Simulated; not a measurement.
## PbO: axis ratio against pressure

PbO (litharge, P4/nmm, 18.537 Å³/atom and stress up to 0.01 GPa in the relaxed cell, c along z) under hydrostatic pressure, with the cell free. PBEsol-D3(BJ) in a plane-wave DFT program (PAW, default set), 420 eV, 8×8×7 Γ-centred mesh, Fermi-Dirac smearing 0.05 eV; ions are relaxed, or left where forces stay under 0.02 eV/Å, within the symmetry of each cell. Against the start cell, which lies near the measured one, the relaxed cell differs by -6.8 % in volume and -6.3 % in c; the values below rest on it.

Here P stands for pressure and y for c/a.

| pressure (GPa) | c/a |
|---|---|
| -1.0 | 1.222 |
| 0.0 | 1.185 |
| 0.3 | 1.176 |
| 0.7 | 1.165 |
| 1.5 | 1.144 |
| 3.0 | ? |

Problem. Fit y against P with a straight line, and predict the withheld value at P = 3.0.

Solution. Means: P 0.30000, y 1.1784. About the means, the sum of products is -0.10530 and the sum of squares of P is 3.3800; the slope is their ratio. Least squares gives y = 1.1877 - 0.03115·P. Residuals (row less fit): 0.0031, -0.0027, -0.0024, -0.0009, 0.0030; standard error 0.0033 (degrees of freedom: 3). At the withheld row, y = 1.1877 - 0.03115 × 3.0 = 1.0942. The calculation gives 1.113, 0.0188 above the prediction (17.2 % of the range of y in the table). The row lies outside the fitted rows, so this is an extrapolation. From the scatter of the fitted rows alone, a prediction at this place has a standard error of 0.0060, so the miss is 3.1 times that.

A polynomial of degree 2 through the 6 other runs of the series gives 1.139 there. Spin-orbit coupling is left out, which can shift these values for the heavy elements here. Other structures, which can take over under pressure, weren't tried. Rows are the converged runs of the series near zero and its far end, less any whose ions stayed unrelaxed beside relaxed ones; series whose fitted rows scatter by over a few per cent of the range, as at a crossing or softening among them, aren't shown in this form. Most that stay on the fit to the last digits aren't either.
